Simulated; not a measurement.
(AlAs)4/(GaAs)5 zinc blende (111) superlattice on AlAs, space group P3m1.

The geometry comes from a PBE relaxation.

```xyz
18
Lattice="4.0508 0.0000 0.0000 -2.0254 3.5081 0.0000 0.0000 0.0000 29.8289" Properties=species:S:1:pos:R:3 pbc="T T T"
Al     0.0000     0.0000    -0.0114
As     0.0000     0.0000     2.4721
Al     0.0000     2.3388     3.2986
As     0.0000     2.3388     5.7801
Al     2.0254     1.1694     6.6058
As     2.0254     1.1694     9.0876
Al     0.0000     0.0000     9.9106
As     0.0000     0.0000    12.3910
Ga     0.0000     2.3388    13.2309
As     0.0000     2.3388    15.7160
Ga     2.0254     1.1694    16.5468
As     2.0254     1.1694    19.0345
Ga     0.0000     0.0000    19.8672
As     0.0000     0.0000    22.3553
Ga     0.0000     2.3388    23.1881
As     0.0000     2.3388    25.6753
Ga     2.0254     1.1694    26.5100
As     2.0254     1.1694    29.0009
```

Method: PBE with spin-orbit coupling (plane waves to 420 eV, PAW). PBE gaps are too small against experiment. Its k-point mesh 9×9×1, Fermi–Dirac width 0.01 eV.

Question: List the levels next to the gap at Γ of this cell's own (folded) zone, from the top of the valence band (the table ends after a fixed count of bands, which can cut a degenerate set).

Answer: 
```csv
band,E − E_v (eV)
v8,-0.349
v7,-0.349
v6,-0.203
v5,-0.203
v4,-0.093
v3,-0.093
v2,0.000
v1,0.000
c1,0.510
c2,0.510
c3,0.931
c4,0.931
c5,1.045
c6,1.045
c7,1.249
c8,1.249
```
